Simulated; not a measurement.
We consider BN (R3m, No. 160, 2 atoms in the cell; start mp-13150; a measured phase of this formula has another space group), described by PBEsol (plane waves, PAW).

Settings: plane-wave cutoff 520 eV, 16×16×16 k mesh, Fermi–Dirac smearing 0.01 eV, scalar-relativistic PAW data made under PBE.

Cell (relaxed at this level):

```xyz
2
Lattice="1.2521 0.7229 3.4919 -1.2521 0.7229 3.4919 0.0000 -1.4458 3.4919" Properties=species:S:1:pos:R:3 pbc="T T T"
B      0.0000     0.0000    10.4717
N      0.0000     0.0000     3.4864
```

Problem. Estimate the band gap, smallest direct gap on the k points sampled and Γ–Γ gap that the calculation returns.

Solution. 
- band gap = 4.21 eV (indirect)
- smallest direct gap on the k points sampled = 4.63 eV
- Γ–Γ gap = 6.07 eV

Note: the cell has widely spaced layers and the level no dispersion term, so their spacing and the moduli can rest on weak binding.

Static lattice: no zero-point or thermal effects.

A start named mp-… is a Materials Project structure, which need not be a measured phase.
